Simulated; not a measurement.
The parent structure is EuO in the rock salt structure (space group Fm-3m, No. 225; a = 5.047 Å; ferromagnetic). Axes: x, y, z lie along the cube axes.

Computed with DFT with r2SCAN, PAW potentials and a 500 eV plane-wave cutoff, spin-orbit coupling left out.

Free-standing slabs (2 atom(s) a layer) normal to the z axis with 15 Å of vacuum; in-plane cell held at bulk.

One change was made to it. Results:

| quantity | base | after |
|---|---|---|
| shortest interatomic distance | 2.523 Å | 2.397 Å |
| magnetic state | ferromagnetic | ferromagnetic |

Task: What was done to the base?
A. 4 layers
B. 5 layers
C. 1 layer

Result: B, 5 layers. For comparison, the shortest interatomic distance in the other runs: 1 layer gives 2.523 Å; 4 layers gives 2.386 Å.

The magnetic state is the one reached from the starting moments; the real material's order can differ, and small cells can't hold many antiferromagnetic ones. The state of the 4f shell was not checked for lower solutions. Stability against distortions was not tested. No Hubbard U is applied, and correlation can decide whether such a compound is a metal.
